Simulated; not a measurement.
Cr with two functionals, x(Fe) = 0.25, 4 atoms, Cmmm

The parent structure is Cr in the bcc (W type) structure (space group Im-3m, No. 229; a = 2.848 Å; non-magnetic).

(Cell as relaxed with PBE.)

Levels (PAW): PBE (420 eV, scalar-relativistic without spin-orbit coupling); r2SCAN (500 eV, no spin-orbit coupling).

Each level relaxes its own structure.

```json
[
 {"base": "volume per atom", "PBE": "11.55 Å³", "r2SCAN": "11.32 Å³"},
 {"base": "lattice parameter a", "PBE": "2.848 Å", "r2SCAN": "2.829 Å"},
 {"base": "band gap", "PBE": "zero", "r2SCAN": "zero"}
]
```

It is then changed as follows: Fe replaces 25.0 % of the Cr, ordered in a cell of 4 atoms (starting symmetry Cmmm) and fully relaxed.

```csv
quantity,PBE,r2SCAN
mixing energy (to 0.01 eV only: unlike meshes or grids),+0.04 eV/atom,___
magnetic state,ferromagnetic,___
shortest interatomic distance,2.448 Å,___
largest site moment,1.94 μB,___
```

Question: Given the PBE results, estimate those of r2SCAN.

Answer: 
- mixing energy (to 0.01 eV only: unlike meshes or grids), r2SCAN: +0.07 eV/atom
- magnetic state, r2SCAN: ferromagnetic
- shortest interatomic distance, r2SCAN: 2.439 Å
- largest site moment, r2SCAN: 2.50 μB

PBE's mixing energy lies 0.03 eV/atom below r2SCAN's; PBE's shortest interatomic distance lies 0.009 Å above r2SCAN's (0.3 %); PBE's largest site moment lies 0.56 μB below r2SCAN's; the two agree on the magnetic state. Neither level is exact; r2SCAN is the comparison here, not a measurement.

Other magnetic orders, which the real material may have, were not ruled out. Each cell is one ordered arrangement of few atoms, which overstates ordering effects compared with a random alloy. Whether these cells are dynamically stable was not tested. Starting moments died away, wholly or in part, for the base; another magnetic solution may exist. Spin-polarised in the final run: PBE Cr3Fe, PBE Fe, r2SCAN Cr3Fe and r2SCAN Fe; the other runs are not. Real Cr is antiferromagnetic at low temperature and ambient pressure, an order that this cell doesn't hold.
